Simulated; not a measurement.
A structure of bcc Mo (0 0 1) on rutile SnO2 (1 0 0) (film strained to the substrate, started from cuts of the bulks and a machine-learned relaxation; slabs Sn12O20 and Mo18, which can lie off the formulas) off equilibrium:

```xyz
50
Lattice="3.2384 0.0000 -0.0510 3.2384 9.6548 -0.0415 0.9380 4.0472 23.9998" Properties=species:S:1:pos:R:3 pbc="T T T"
Sn     3.0586     9.6756     3.3481
Sn     3.0559     4.9528     3.3213
Sn     1.3975     2.4608     0.9906
Sn     4.6125     7.3606     0.6745
O      1.4243     0.9301     2.4136
O      4.6565     5.8400     2.3232
O      3.0316     3.4198     1.9386
O      3.0078     8.2945     1.7895
Sn     3.1623     9.7276     8.1596
Sn     3.1659     4.8885     8.2104
Sn     1.4892     2.4991     5.7542
Sn     4.7266     7.2893     5.7553
O      3.0894     1.5681     4.7746
O      3.0894     6.4130     4.8082
O      1.4560     4.0075     4.3180
O      4.6943     8.7453     4.2629
O      4.7612    10.6415     7.1772
O      4.7640     5.7910     7.2144
O      3.1275     3.3960     6.7145
O      3.1260     8.2160     6.7220
Sn     3.3500     9.7742    13.2370
Sn     3.3260     4.8701    12.9736
Sn     1.6075     2.4280    10.6271
Sn     4.8555     7.3586    10.5833
O      6.4456    11.1776     9.5992
O      3.2107     6.4150     9.6336
O      1.5665     3.9723     9.1973
O      4.8034     8.8420     9.1118
O      4.9296    10.6591    12.0908
O      4.9104     5.7986    11.9471
O      3.2486     3.3187    11.5710
O      3.2619     8.2254    11.5976
Mo     3.6009     3.4893    16.6286
Mo     3.5952     6.7712    16.6893
Mo     3.5954     9.9926    16.5760
Mo     1.9539     5.1540    15.3228
Mo     5.1696     8.3349    15.1857
Mo     5.1703    11.5655    15.1299
Mo     3.6977     3.5270    19.7488
Mo     3.6954     6.7511    19.7171
Mo     3.6970     9.9973    19.7129
Mo     2.0379     5.1327    18.2666
Mo     5.2744     8.3856    18.1810
Mo     5.2757    11.5834    18.1871
Mo     7.0324    13.1719    22.7606
Mo     3.7596     6.7773    22.6380
Mo     3.7672     9.9587    22.7408
Mo     2.1271     5.0960    21.3553
Mo     5.3633     8.3969    21.2244
Mo     5.3692    11.6018    21.3400
```

Level of theory: PBE (plane waves to 420 eV, PAW). Scalar-relativistic, without spin–orbit coupling; the runs are not spin-polarised. Its k-point mesh 8×3×1, Fermi–Dirac width 0.05 eV.

What forces act on the atoms (eV/Å, in the order given), and what is the pressure?


```tsv
atom	Fx	Fy	Fz
Sn1	0.029	0.021	0.798
Sn2	0.018	0.052	0.647
Sn3	-0.287	0.068	0.538
Sn4	-0.307	-0.461	0.800
O5	-0.072	0.426	-0.484
O6	0.001	0.307	-0.438
O7	0.075	-0.436	-0.535
O8	0.123	-0.051	-0.751
Sn9	0.010	-0.030	-0.139
Sn10	-0.012	-0.006	-0.182
Sn11	0.001	0.066	0.216
Sn12	0.014	-0.077	0.204
O13	0.009	-0.192	-0.138
O14	0.002	-0.106	-0.045
O15	0.003	0.136	-0.168
O16	0.000	0.276	-0.216
O17	0.020	0.004	0.018
O18	0.019	0.033	-0.018
O19	0.008	-0.004	0.008
O20	0.006	0.008	-0.038
Sn21	0.267	-0.524	-0.796
Sn22	0.225	0.122	-0.701
Sn23	-0.005	0.001	-0.837
Sn24	-0.006	0.063	-0.626
O25	0.003	0.267	0.216
O26	0.020	0.125	0.138
O27	0.020	-0.175	0.102
O28	0.018	-0.100	0.022
O29	-0.121	-0.036	0.815
O30	-0.056	-0.426	0.563
O31	0.113	0.404	0.488
O32	-0.007	0.310	0.453
Mo33	0.001	0.165	-0.508
Mo34	0.015	-0.067	-0.746
Mo35	0.120	-0.120	-0.084
Mo36	-0.294	-0.091	0.464
Mo37	-0.096	-0.049	0.042
Mo38	-0.090	0.215	0.197
Mo39	0.017	0.048	-0.300
Mo40	0.001	0.069	-0.056
Mo41	-0.017	-0.147	-0.298
Mo42	-0.011	0.018	0.254
Mo43	-0.038	-0.091	0.018
Mo44	-0.016	0.038	0.358
Mo45	0.042	0.221	-0.132
Mo46	0.226	-0.115	-0.207
Mo47	0.152	-0.102	-0.266
Mo48	-0.032	0.226	0.412
Mo49	-0.011	-0.161	0.754
Mo50	-0.096	-0.119	0.181
```

Pressure: -2.71 GPa.
